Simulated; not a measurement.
## A computed series for TiAl: response to strain

Consider TiAl (space group P4/mmm, No. 123; relaxed with 0.1 eV smearing).

```
TiAl
1.0
    2.81268     0.00000     0.00000
    0.00000     2.81268     0.00000
    0.00000     0.00000     4.06194
Al Ti
1 1
Cartesian
  1.40634   1.40634   2.03097
  0.00000   0.00000   0.00000
```

Cartesian axes are those of the cell as printed.

Strains are applied to the cell and any free atomic positions relax; under biaxial strain the out-of-plane vector relaxes too.

All numbers come from r2SCAN/PAW, no spin-orbit coupling, earlier PAW set.

Notes on the quantities. pressure: mean of the normal stresses, compression positive.

```tsv
variant	pressure	shortest interatomic distance
base	0.0 GPa	281.3 pm
biaxial strain −4.36 %, plane normal [001], relaxed out of plane	___	___
biaxial strain −2.66 %, plane normal [001], relaxed out of plane	3.7 GPa	273.8 pm
biaxial strain −0.72 %, plane normal [001], relaxed out of plane	0.9 GPa	279.2 pm
biaxial strain +1.75 %, plane normal [001], relaxed out of plane	-2.0 GPa	284.2 pm
biaxial strain +2.58 %, plane normal [001], relaxed out of plane	-2.8 GPa	284.0 pm
isotropic strain +0.81 %	-2.8 GPa	283.5 pm
isotropic strain +1.07 %	-3.6 GPa	284.3 pm
uniaxial strain ε_xx = +0.94 %	-1.1 GPa	281.3 pm
tensor shear ε_yz = −3.64 %	0.8 GPa	277.0 pm
```

Q: Complete the table.

A: 
- biaxial strain −4.36 %, plane normal [001], relaxed out of plane, pressure: 6.4 GPa
- biaxial strain −4.36 %, plane normal [001], relaxed out of plane, shortest interatomic distance: 269.0 pm

No phonon test of stability was made. The final runs are not spin-polarised.
